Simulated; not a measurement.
## By hand: formation energy of Zr_Cu in Cu (fcc, Fm-3m)

Subject: the formation energy of Zr_Cu in Cu (fcc, Fm-3m). Reaction: Zr (hcp) + 63 Cu (fcc) → cell A.

A: a supercell of 64 sites of Cu (fcc, Fm-3m) with Zr on a Cu site (12 Cu at 2.65 Å); spin state with PBE: run without spin.

The program with PAW potentials; structures come from PBE relaxations, nuclei static, no net charge. The program runs with its PAW set soft_1. Other levels take these structures. The lattices are those relaxed with PBE, so at other levels the solids can be strained, which adds to the spread. Larger cells are relaxed from a start prepared with the learned potential CHGNet, on a coarser mesh till forces fall under 0.03 eV/Å, which some starts already meet. A dispersion term (D3(BJ), or D4 for r2SCAN) was computed beside these levels and is taken off wherever the name lacks it. Space groups of crystals are read within 0.01 Å. Mesh and cell size may move defect energies by 0.1 eV or more. Cell A has symmetry Fm-3m within 0.02 Å and got no random move, so less symmetric positions, which may lie lower, weren't tried.

Total energies of the cells in eV, at zero smearing width. They compare only within one column; the weights balance every element.

```csv
cell,atoms,weight,r2SCAN,PBE+D3(BJ)
A: Cu:Zr_Cu,64,+1,-421963.17328,-421607.25662
Zr (hcp),2,−1/2,-8390.10041,-8368.77163
Cu (fcc),64,−63/64,-424399.64151,-424048.68105
```

r2SCAN: (-421963.17328) − 1/2 × (-8390.10041) − 63/64 × (-424399.64151) = 0.274 eV.

PBE+D3(BJ): (-421607.25662) − 1/2 × (-8368.77163) − 63/64 × (-424048.68105) = 0.050 eV.

What follows from the r2SCAN value: With the reservoirs of the reaction as written, and without entropy terms or charged states, the share of sites that hold the defect in equilibrium is exp(−0.27 eV/k_BT) = 0.044 at 1000 K.
